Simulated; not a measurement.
## PBE and r2SCAN on defects in bcc Mo

Formation energies from pure Mo and from alpha boron; bcc Nb; ½ O2 (triplet), every term with the same functional: PBE relaxations, and r2SCAN in PBE's cell and at PBE's places, which aren't its own minimum, while each reference phase is relaxed with its own functional.

Columns by functional: PBE, PAW; the program with r2SCAN on PBE geometries, PAW. Neutral supercells at the host's relaxed lattice constants (Mo 54 sites, 4×4×4 shifted k-points), energies extrapolated to zero smearing, cell size and k-points not converged, no vibrational terms. The fixed cell raises the energies of interstitial B in Mo, interstitial O in Mo (neighbours pushed by over 0.15 Å), by an amount not measured here. The defect cells aren't spin-polarised. The reference for O is spin-polarised. Semilocal functionals overbind O2, which shifts all values for O alike. The relaxations kept the symmetry of the starting sites, so a site may be a saddle.

```csv
defect,"E_f, PBE (eV)","E_f, r2SCAN (eV)"
Nb on the Mo site,-0.27,-0.34
O interstitial (tetrahedral),-0.02,-0.28
O interstitial (octahedral),0.10,-0.21
B interstitial (octahedral),1.67,withheld
B on the Mo site,2.11,2.32
B interstitial (tetrahedral),2.85,2.89
```

Fit a straight line y = a + b·x to the 5 complete rows (x: E_f, PBE (eV); y: E_f, r2SCAN (eV)) and predict the withheld row, B interstitial (octahedral).

Means x̄ = 0.954, ȳ = 0.876; Σ(x − x̄)² = 8.107, Σ(x − x̄)(y − ȳ) = 9.030; so b = 1.114 and a = ȳ − b·x̄ = -0.1865, with R² = 0.99 and a root-mean-square residual of 0.13. At x = 1.67 the line gives ȳ + b(x − x̄) = 1.67.

The run for B interstitial (octahedral) gave 1.65, so the line lies 0.02 too high.

Over all 6 rows r2SCAN less PBE is -0.07 eV on average (median -0.05, from -0.31 to 0.21); the rows are of unlike kinds, so the high R² of such a line mostly reflects the spread of x.
